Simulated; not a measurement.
A short convergence ladder for VBr2 (P-3m1, 3 atoms in the cell)

```
CELL_PARAMETERS angstrom
      3.83503     0.00000     0.00000
     -1.91752     3.32123     0.00000
      0.00000     0.00000     6.43209
ATOMIC_POSITIONS crystal
  V  0.00000 0.00000 0.00000
  Br 0.33333 0.66667 0.22860
  Br 0.66667 0.33333 0.77140
```
Moments meant for the start (each program seeds them in its own way; μB, in the order of the atoms V Br Br): 2.0 0.0 0.0.

Base method: LDA (PW92), default PAW files made with PBE (plane waves).

Base settings: basis.ecutwfc = 420 eV; kpoints.mp_grid.grid = 8 8 4; hamiltonian.xc = lda; hamiltonian.pseudopotentials = {kind: paw} (the program's default PAW files); magnetization.spin_polarized = true; scf.occupations.method = fermi_dirac; scf.occupations.width = 0.05 eV.

The count of work is k-points × plane waves × bands × iterations; it is no time. Core times come from one kind of shared machine, to one figure; runs under 30 s give none.

**The force threshold of a relaxation**

On VBr₂ (P3m1, 3 atoms in the cell): one atom moved by 0.15 angstrom.

In this ladder: relax = atoms.

The mesh stays at the base's, so the ladder's end is converged at best in this setting alone.

Only quantities that move along the ladder and can be compared are tabulated.

```tsv
relax.f_tol	free energy less the last step's (meV/atom)	largest force left (eV/Å)	relaxation steps	core time / last (rough)
0.2 eV/Å	0.15	0.0739	3	0.8
0.1 eV/Å	0.15	0.0739	3	0.7
0.05 eV/Å	0.00	0.0020	4	0.7
0.03 eV/Å	0.00	0.0018	4	0.8
0.02 eV/Å	0.00	0.0016	4	0.8
0.01 eV/Å	0.00	0.0013	5	0.9
0.005 eV/Å	0.00	0.0013	5	0.7
0.002 eV/Å	0.00	0.0013	5	0.8
0.001 eV/Å	0.00	0.0001	6	1
```

Coarsest relax.f_tol that holds the free energy within 0.1 meV/atom of the last step, with all finer ones: 0.05 eV/Å; the step before is off by 0.15 meV/atom.

Coarsest relax.f_tol that holds the largest force left within 0.02 eV/Å of the last step, with all finer ones: 0.05 eV/Å; the step before is off by 0.074 eV/Å.

On the base run: the starting cell comes from a database of computed structures (which also holds hypothetical and non-ambient phases and stackings), without a prior relaxation at this level. Its lattice was rescaled by up to half a per cent. With one magnetic atom in the cell only a parallel order is possible. In the base run, with a pressure of about -5 GPa the cell is away from its equilibrium volume at this level.

Keys are those of the program.
